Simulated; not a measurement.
Pb: transverse stress against strain

Pb (fcc, Fm-3m, 32.006 Å³/atom at rest, cube axes along x, y and z) under a strain ε along a cube axis (axis z), the other axes held. PBE in a plane-wave DFT program (PAW, default set), 420 eV, 23×23×23 Γ-centred mesh, Fermi-Dirac smearing 0.10 eV; ions are relaxed within the symmetry of each cell. Stress is positive for a compressed cell.

Here s stands for strain and y for stress xx.

| strain (%) | stress xx (GPa) |
|---|---|
| -1.50 | 0.56 |
| -1.00 | 0.37 |
| -0.50 | 0.18 |
| 0.00 | 0.00 |
| 0.50 | -0.17 |
| 1.00 | -0.34 |
| 1.50 | -0.51 |
| 3.00 | ? |

### Question
Using a straight line, estimate the missing y at s = 3.00 from the other rows, showing the fit.

### Answer
Means: s 0, y 0.013. About the means, the sum of products is -2.4900 and the sum of squares of s is 7.0000; the slope is their ratio. Least squares gives y = 0.013 - 0.3557·s. Residuals (row less fit): 0.013, 0.001, -0.011, -0.013, -0.005, 0.003, 0.011; standard error 0.011 (degrees of freedom: 5). The slope gives the elastic constant C12 = 36 ± 0.4 GPa. At the withheld row, y = 0.013 - 0.3557 × 3.0 = -1.054 GPa. The calculation gives -0.97 GPa, 0.084 GPa above the prediction (5.5 % of the range of y in the table). The row lies outside the fitted rows, so this is an extrapolation. From the scatter of the fitted rows alone, a prediction at this place has a standard error of 0.017 GPa, so the miss is 4.9 times that.

One order more, fitted to all 13 runs of the series, follows each within 0.01, so the miss is the next term of a smooth law. In a metal these values are sensitive to mesh and smearing; energies are taken to zero smearing, stresses follow the free energy. Rows are the converged runs of the series near zero and its far end; series whose fitted rows scatter by over a few per cent of the range, as at a crossing or softening among them, aren't shown in this form. Most that stay on the fit to the last digits aren't either.
